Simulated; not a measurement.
GaAs under load (space group F-43m), r2SCAN with spin-orbit coupling, rigid bands. Condition of this run: hydrostatic pressure of -1.2 GPa (compression positive) (the target of the relaxation). Band gap 0.75 eV, N_c = 2.77e17 cm⁻³ and N_v = 1.22e19 cm⁻³ at 300 K, conductivity masses of 0.0522 mₑ (electrons) and 0.409 mₑ (holes). Take k_BT = 0.02585 eV.

Question: What thermal injection velocity √(2k_BT/πm) limits a ballistic channel?

Answer: 2.35e7 cm/s for electrons and 8.41e6 cm/s for holes, a ratio of √(m_h/m_e) = 2.80, for dilute carriers.

Question: Find the intrinsic carrier density and the intrinsic Fermi level.

Answer: n_i = √(N_c N_v) exp(−E_g/2k_BT) = 1.84e18 × exp(−14.51) = 9.2e11 cm⁻³. The level lies (k_BT/2) ln(N_v/N_c) = 49 meV from mid-gap (positive towards the conduction band). Each 0.1 eV added to the gap lowers n_i by a factor of 6.9.

Rigid bands with the computed gap; masses take one relaxation time for all states. Geometry: cell and atoms relaxed with PBEsol.
